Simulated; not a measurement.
Base system: a 9-atom supercell of TiB2 (space group P6/mmm, No. 191) at its relaxed geometry.

```xyz
9
Lattice="4.5259 -2.6130 0.0000 0.0000 5.2261 0.0000 4.5259 2.6130 3.1849" Properties=species:S:1:pos:R:3 pbc="T T T"
Ti     0.0000     0.0000     0.0000
Ti     3.0173     0.0000     0.0000
Ti     1.5086     2.6130     0.0000
B      4.5259     4.3551     1.5925
B      3.0173     1.7420     1.5925
B      6.0346     1.7420     1.5925
B      6.0346     3.4841     1.5925
B      4.5259     0.8710     1.5925
B      3.0173     3.4841     1.5925
```

All numbers come from Kohn–Sham DFT with the PBEsol functional, run with PAW and 420 eV plane waves, spin-orbit coupling left out, earlier PAW set.

Before the change:

Pressure: 0.0 GPa
Mean distance from the defect site to its nearest host atoms: 1.74 Å

One thing is altered: a neutral B vacancy, atoms relaxed at fixed cell, starting from a slightly rattled geometry.

**Question.** What happens to the pressure, mean distance from the defect site to its nearest host atoms and largest displacement of a host atom from its site in the perfect cell?

**Answer.** The pressure goes from zero to -0.7 GPa; the mean distance from the defect site to its nearest host atoms grows by 0.03 Å to 1.77 Å; the largest displacement of a host atom from its site in the perfect cell amounts to 0.06 Å.

In so small a cell the defect repeats every few ångströms: this is an ordered compound, not a dilute defect. The mesh was chosen for an insulator and is coarse for the gapless case. All final runs are without spin polarisation. The defect cell is not spin-polarised.
